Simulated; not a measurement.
Ni3Sn under a change: ↑↑↓↓↑↓ start, q = (0, 0, 1/2), 8 atoms

Consider Ni3Sn in the Cu3Au type structure (space group Pm-3m, No. 221; a = 3.6772 Å; non-magnetic).

Perturbation: the moments start antiparallel in the pattern ↑↑↓↓↑↓ in a 8-atom cell (cell doubled with q = (0, 0, 1/2) in the reciprocal basis of the base), and the cell is relaxed again.

Computed with PBEsol (plane waves to 420 eV, PAW, no SOC). Γ-centred 13×13×13 mesh, Fermi–Dirac width 0.05 eV.

* **Space group (of the atoms, moments ignored)**: Pm-3m (No. 221) (base Pm-3m (No. 221))
* **Shortest interatomic distance**: 2.600 Å (base 2.600 Å)
* **Energy relative to the base (σ→0)**: 0.00 eV/atom (the moments vanished, so both runs end in the same non-magnetic 4-atom cell, on the same mesh)
* **Band gap**: zero (base zero)

Final structure:

```yaml
crystal:
  lattice:
    - [3.67723, 0.00000, 0.00000]
    - [0.00000, 3.67723, 0.00000]
    - [0.00000, 0.00000, 3.67723]
  atoms:
    - { symbol: Ni, position: [0.00000, 0.50000, 0.50000] }
    - { symbol: Ni, position: [0.50000, 0.00000, 0.50000] }
    - { symbol: Ni, position: [0.50000, 0.50000, 0.00000] }
    - { symbol: Sn, position: [0.00000, 0.00000, 0.00000] }
```

No phonon test of stability was made. Seeded moments were not kept for ↑↑↓↓↑↓ start, q = (0, 0, 1/2), 8 atoms and the base. All final runs are without spin polarisation.

The program is a code for electronic structure.
